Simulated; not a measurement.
Start from a 12-atom supercell of TaS2 in the CdI2 type structure (space group P-3m1, No. 164; layered, stacked along the Cartesian z axis) at its relaxed geometry.

```
TaS2
1.0
    6.65875     0.00000     0.00000
   -3.32937     5.76665     0.00000
   -1.66469    -2.88332     5.78619
Ta S
4 8
Direct
  0.00000   0.00000   0.00000
  0.00000   0.50000   0.00000
  0.50000   0.00000   0.00000
  0.50000   0.50000   0.00000
  0.30012   0.46678   0.26690
  0.30012   0.96678   0.26690
  0.80012   0.46678   0.26690
  0.80012   0.96678   0.26690
  0.69988   0.53322   0.73310
  0.69988   0.03322   0.73310
  0.19988   0.53322   0.73310
  0.19988   0.03322   0.73310
```

All numbers come from PBE-D3(BJ), PAW, 420 eV (no SOC), earlier PAW set.

For the base:

Mean distance from the defect site to its nearest host atoms: 2.47 Å
Pressure: 0.0 GPa

One thing is altered: one S atom is replaced by P, atoms relaxed at fixed cell, starting from a slightly rattled geometry.

Tabulated Pauling electronegativity and covalent radius: S 2.58, 1.05 Å; P 2.19, 1.07 Å.

Question: Predict the new mean distance from the defect site to its nearest host atoms.

Answer: The mean distance from the defect site to its nearest host atoms is still 2.47 Å.

Question: What does the calculation give for the largest displacement of a host atom from its site in the perfect cell after the change?

Answer: The largest displacement of a host atom from its site in the perfect cell is 0.04 Å.

Question: How does this affect the pressure?

Answer: The pressure hardly moves (0.0 GPa before, 0.1 GPa after).

The cell is small, so the values are those of an ordered compound at a high defect concentration; dilute-limit values will differ. The final runs are not spin-polarised. The defect cell, Ta4PS7, has an odd electron count, so it could carry a magnetic moment, which was not tested. The host is the undistorted 1T structure, without the charge-density wave that real 1T-TaS2 forms.
